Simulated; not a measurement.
O on the 1x1 (101) surface of tetragonal ZrO2 (a metastable polymorph) (cut with top plane O), one in a 2x1 cell, energies for each (46.4 Å²). Energies are against ½ O2(g), without zero-point or thermal terms; each row is named by its start (#2, #3: further inequivalent places of a kind).

Computed with PBE (plane waves to 420 eV, PAW).

Model: 37-atom slab, 7.6 Å thick at the start under the adsorbate (thin: gaps and levels are the slab's own), 3x3x1 mesh, Fermi-Dirac 0.01 eV, dipole correction, 16 atoms held, the rest relaxed; each run with such symmetry as its start has; spin-polarised, no spin-orbit, no U, no dispersion correction.

A negative adsorption energy means that the adsorbate is more stable on the surface than in its reference. Starts that drift may end in the same place. Heights count from the host atoms within 0.3 Å of the top one.

```json
[
 {"starting site": "top O (the adsorbate paired with a surface O atom)", "E_ads (eV)": "0.26", "height (Å)": "0.50", "nearest host atom (Å)": "O 1.46", "bonded to": "O + Zr", "change of the vacuum step (eV)": "0.53", "lateral drift (Å)": "0.8", "moment (μB)": "0.0"},
 {"starting site": "top O #2 (the adsorbate paired with a surface O atom)", "E_ads (eV)": "0.26", "height (Å)": "0.80", "nearest host atom (Å)": "O 1.47", "bonded to": "O + Zr", "change of the vacuum step (eV)": "0.62", "lateral drift (Å)": "1.1", "moment (μB)": "0.0"},
 {"starting site": "top Zr", "E_ads (eV)": "2.00", "height (Å)": "1.39", "nearest host atom (Å)": "Zr 2.11", "bonded to": "Zr", "change of the vacuum step (eV)": "0.65", "lateral drift (Å)": "0.1", "moment (μB)": "2.0"},
 {"starting site": "over Zr at depth 1.0 Å", "E_ads (eV)": "1.65", "height (Å)": "1.31", "nearest host atom (Å)": "Zr 2.05", "bonded to": "Zr", "change of the vacuum step (eV)": "0.67", "lateral drift (Å)": "0.4", "moment (μB)": "2.0"},
 {"starting site": "over O at depth 1.5 Å", "E_ads (eV)": "2.10", "height (Å)": "0.58", "nearest host atom (Å)": "O 2.03", "bonded to": "2 Zr", "change of the vacuum step (eV)": "0.16", "lateral drift (Å)": "0.4", "moment (μB)": "2.0"},
 {"starting site": "hollow beside Zr", "E_ads (eV)": "1.96", "height (Å)": "1.29", "nearest host atom (Å)": "Zr 2.09", "bonded to": "Zr", "change of the vacuum step (eV)": "0.67", "lateral drift (Å)": "0.7", "moment (μB)": "2.0"},
 {"starting site": "hollow O-O-O-Zr-Zr over O at depth 1.8 Å", "E_ads (eV)": "1.65", "height (Å)": "1.31", "nearest host atom (Å)": "Zr 2.05", "bonded to": "Zr", "change of the vacuum step (eV)": "0.68", "lateral drift (Å)": "1.5", "moment (μB)": "2.0"},
 {"starting site": "bridge O-Zr (span 2.0 Å)", "E_ads (eV)": "1.96", "height (Å)": "1.29", "nearest host atom (Å)": "Zr 2.09", "bonded to": "Zr", "change of the vacuum step (eV)": "0.66", "lateral drift (Å)": "0.6", "moment (μB)": "2.0"},
 {"starting site": "bridge O-O (span 4.1 Å)", "E_ads (eV)": "1.64", "height (Å)": "1.21", "nearest host atom (Å)": "Zr 2.06", "bonded to": "Zr", "change of the vacuum step (eV)": "0.66", "lateral drift (Å)": "1.2", "moment (μB)": "2.0"}
]
```
